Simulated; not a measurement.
## Zr, response to strain

Start from Zr in the hcp (Mg type) structure (space group P6_3/mmc, No. 194; relaxed with 0.1 eV smearing).

```yaml
crystal:
  lattice:
    - [3.23041, 0.00000, 0.00000]
    - [-1.61520, 2.79762, 0.00000]
    - [0.00000, 0.00000, 5.17879]
  atoms:
    - { symbol: Zr, position: [0.33333, 0.66667, 0.75000] }
    - { symbol: Zr, position: [0.66667, 0.33333, 0.25000] }
```

Cartesian axes are those of the cell as printed.

Strains are applied to the cell and any free atomic positions relax; under biaxial strain the out-of-plane vector relaxes too.

Computed with PBE (PAW; 420 eV plane waves; scalar-relativistic without spin-orbit coupling).

Notes on the quantities. pressure: mean of the normal stresses, compression positive; energy relative to the base: free energy F.

```json
[
 {"variant": "base", "pressure": "0.0 GPa", "volume per atom": "23.40 Å³", "energy relative to the base": "0 meV/atom", "space group": "P6_3/mmc (No. 194)"},
 {"variant": "biaxial strain −2.52 %, plane normal [001], relaxed out of plane", "pressure": "2.5 GPa", "volume per atom": "22.74 Å³", "energy relative to the base": "–", "space group": "P6_3/mmc (No. 194)"},
 {"variant": "isotropic strain +0.89 %", "pressure": "___", "volume per atom": "24.03 Å³", "energy relative to the base": "___", "space group": "P6_3/mmc (No. 194)"},
 {"variant": "isotropic strain +1.25 %", "pressure": "-3.3 GPa", "volume per atom": "24.29 Å³", "energy relative to the base": "+9.3 meV/atom", "space group": "P6_3/mmc (No. 194)"},
 {"variant": "isotropic strain +4.03 %", "pressure": "-9.0 GPa", "volume per atom": "26.35 Å³", "energy relative to the base": "+91 meV/atom", "space group": "P6_3/mmc (No. 194)"},
 {"variant": "uniaxial strain ε_xx = −5.23 %", "pressure": "5.0 GPa", "volume per atom": "22.18 Å³", "energy relative to the base": "+28 meV/atom", "space group": "Cmcm (No. 63)"},
 {"variant": "uniaxial strain ε_xx = +5.71 %", "pressure": "-4.7 GPa", "volume per atom": "24.74 Å³", "energy relative to the base": "+28 meV/atom", "space group": "Cmcm (No. 63)"},
 {"variant": "uniaxial strain ε_zz = +1.29 %", "pressure": "-1.2 GPa", "volume per atom": "23.70 Å³", "energy relative to the base": "+1.9 meV/atom", "space group": "P6_3/mmc (No. 194)"},
 {"variant": "tensor shear ε_xy = −2.07 %", "pressure": "0.0 GPa", "volume per atom": "23.39 Å³", "energy relative to the base": "+4.0 meV/atom", "space group": "P2_1/m (No. 11)"}
]
```

Task: Some entries are withheld; estimate them.

Result: 
- isotropic strain +0.89 %, pressure: -2.4 GPa
- isotropic strain +0.89 %, energy relative to the base: +4.8 meV/atom

Whether these cells are dynamically stable was not tested. All final runs are without spin polarisation.
